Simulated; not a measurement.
Data:

```xyz
5
Lattice="8.3142 0.0000 0.0000 4.1571 7.2003 0.0000 4.1571 -2.4001 3.2098" Properties=species:S:1:pos:R:3 pbc="T T T"
Cs     0.0000     0.0000     0.0000
Pb     4.1571     2.4001     1.6049
Cl     4.1571     0.0000     0.0000
Cl     2.0785     3.6001     0.0000
Cl     6.2356     3.6001     0.0000
```

No spin polarisation.

Calculations: PBE/PAW, scalar-relativistic without spin-orbit coupling. Settings: 6×6×6 k-points, 0.05 eV Fermi–Dirac smearing.

**Question.** Predict the band gap, electron mass and pressure.

**Answer.** The band gap is 2.14 eV and the electron mass is 0.24 mₑ out of plane, 0.35 mₑ in plane (at R). The pressure (mean of the normal stresses, compression positive) is -0.40 GPa.

Spin-orbit coupling, missing from the scalar runs, can matter with Pb. The cells carry an imposed strain or load. Effective masses come from finite differences of ±0.01 Å⁻¹. Stability against distortions was not tested. The cell was made from CsPbCl3 in the cubic perovskite structure (space group Pm-3m, No. 221) by this change: biaxial strain +2.50 %, plane normal [111], relaxed out of plane. Many cubic perovskites are stable only at high temperature; tilts and polar distortions were not tested. This is not the structure that CsPbCl3 has at room temperature and ambient pressure.
